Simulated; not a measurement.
The reference is HfO2 in the fluorite structure (space group Fm-3m, No. 225).

```
CELL_PARAMETERS angstrom
      0.00000     2.54906     2.54906
      2.54906     0.00000     2.54906
      2.54906     2.54906     0.00000
ATOMIC_POSITIONS crystal
  Hf 0.00000 0.00000 0.00000
  O  0.25000 0.25000 0.25000
  O  0.75000 0.75000 0.75000
```

Cartesian axes are those of the cell as printed.

Level of theory: plane-wave PAW DFT at the PBE level (unnamed code 420 eV), no SOC, earlier PAW set.

It is then changed as follows: tensor shear ε_xz = −0.71 % (engineering shear γ = -0.0142), atoms relaxed at fixed cell.

Task: Predict the stress tensor and what it implies for the stiffness.

Result: Stress of the strained cell less that of the base (GPa, compression positive):
```
   0.03    0.00    0.92
   0.00    0.02    0.00
   0.92    0.00    0.03
```

Then −Δσ/γ with γ = 2ε = -0.0142 gives relaxed-ion elastic constants: C55 ≈ 65 GPa.

No phonon test of stability was made. This is not the structure that HfO2 has at room temperature and ambient pressure.
